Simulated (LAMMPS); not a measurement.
Segregation of Cu to boundaries in Al (fcc) at 0 K.

Computed with classical force field (static), pair style eam/alloy, file AlCu.eam.alloy; code LAMMPS. Negative energies mean that Cu is bound to the boundary. Sites that bind it by only about 0.02 eV aren't counted as binding sites.

```
boundary                         strongest binding  binding sites  boundary energy
-------------------------------  -----------------  -------------  ---------------
Σ11 symmetric tilt [1-10] (332)           -0.02 eV            0 %       0.331 J/m²
Σ17 symmetric tilt [001] (410)            -0.05 eV            4 %       0.444 J/m²
Σ17 symmetric tilt [1-10] (223)           -0.12 eV           27 %       0.286 J/m²
Σ21 symmetric tilt [111] (4-51)           -0.02 eV            0 %       0.370 J/m²
Σ27 symmetric tilt [1-10] (552)           -0.09 eV           13 %       0.394 J/m²
Σ3 symmetric tilt [1-10] (112)            -0.09 eV           13 %       0.271 J/m²
Σ37 symmetric tilt [001] (610)            -0.14 eV           20 %       0.407 J/m²
Σ39 symmetric tilt [111] (5-72)           -0.06 eV            7 %       0.425 J/m²
Σ51 symmetric tilt [1-10] (772)           -0.07 eV           13 %       0.387 J/m²
Σ65 symmetric tilt [001] (810)            -0.14 eV           25 %       0.367 J/m²
Σ89 symmetric tilt [001] (850)            -0.05 eV            3 %       0.405 J/m²
```
